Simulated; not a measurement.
Consider the energy of one form of KGeH3 over another. The value is E(A) − E(B), in meV per atom.

A: KGeH3 (Pm), 5 atoms in the cell; this is a structure built by hand that this text hasn't matched to a measured one, k-point mesh 8×8×8 on the run's own vectors.
```xyz
5
Lattice="4.7013 0.0000 1.0361 0.0000 4.6358 0.0000 1.0361 0.0000 5.0496" Properties=species:S:1:pos:R:3 pbc="T T T"
K      0.1924     0.0000     0.6237
Ge     2.3946     2.3179     3.1357
H      4.0135     2.3179     3.0676
H      2.3021     3.4657     2.0140
H      2.3021     1.1701     2.0140
```

B: KGeH3 (Pnma), 20 atoms in the cell; this is a structure built by hand that this text hasn't matched to a measured one, k-point mesh 6×5×4 on the run's own vectors.
```
CELL_PARAMETERS angstrom
      0.00000     5.46660     0.00000
      0.00000     0.00000     7.04236
      9.06680     0.00000     0.00000
ATOMIC_POSITIONS crystal
  H  0.46280 0.80634 0.08843
  H  0.53720 0.30634 0.41157
  H  0.03720 0.69366 0.58843
  H  0.96280 0.19366 0.91157
  H  0.53720 0.19366 0.91157
  H  0.46280 0.69366 0.58843
  H  0.96280 0.30634 0.41157
  H  0.03720 0.80634 0.08843
  H  0.25000 0.69985 0.88296
  H  0.75000 0.19985 0.61704
  H  0.25000 0.80015 0.38296
  H  0.75000 0.30015 0.11704
  K  0.25000 0.15635 0.17833
  K  0.75000 0.65635 0.32167
  K  0.25000 0.34365 0.67833
  K  0.75000 0.84365 0.82167
  Ge 0.25000 0.64965 0.05669
  Ge 0.75000 0.14965 0.44331
  Ge 0.25000 0.85035 0.55669
  Ge 0.75000 0.35035 0.94331
```

Computed with an electronic-structure code (plane waves, PAW), the program's default PAW set, cutoff 420 eV, 500 eV for r2SCAN. The structures are at rest with PBE; other levels are single points on them. HSE06 runs on coarser k-point meshes, mended by the PBE difference between the two meshes. Neutral cells; Fermi-Dirac smearing of at most 0.05 eV in the solids, energies taken to zero width. The lattices are those relaxed with PBE, so at other levels the solids can be strained, which adds to the spread. Larger cells are relaxed from a start prepared with the learned potential CHGNet, on a coarser mesh till forces fall under 0.03 eV/Å, which some starts already meet. A dispersion term (D3(BJ), or D4 for r2SCAN) was computed beside these levels and is taken off wherever the name lacks it. No zero-point or thermal terms. The structures are the rest points that the relaxations reached, not proven lowest.

Q: Predict the value from r2SCAN.

A: 53 meV/atom for A less B, so KGeH3 (Pnma) (B) lies lower.

Q: How does the value move with the functional?

A: 
```csv
Functional,value (meV/atom),less r2SCAN
HSE06,42,-11
```

The levels span 11 meV/atom, from HSE06 (42) to r2SCAN (53).

The program is a first-principles code.
